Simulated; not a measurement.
For YGe (model structure, started from the MnP type, Cmcm, No. 63, 8 atoms in the cell), PBE (PAW) gives:

| Quantity | Value |
|---|---|
| equilibrium volume per atom | 25.69 Å³/atom |
| enthalpy of formation | -0.596 eV/atom |

Problem. What does PBE-D3(BJ) (PAW) give for the same quantities?

Solution. 
- equilibrium volume per atom: 24.77 Å³/atom (shrinks by 3.6 %)
- formation enthalpy: -0.630 eV/atom (moves by -0.034 eV/atom)

Changes are worked out from the printed values.

Unless a cell is named, each level is at its own relaxed cell (PBE 25.69, PBE-D3(BJ) 24.77 Å³/atom).

The program's density-functional and Hartree–Fock values are scalar-relativistic unless marked +SOC, with PAW data made under PBE.

A model structure was made by putting elements into a prototype or built by hand; it is no filed structure, need not be a known phase, and can be a saddle point held by its symmetry.
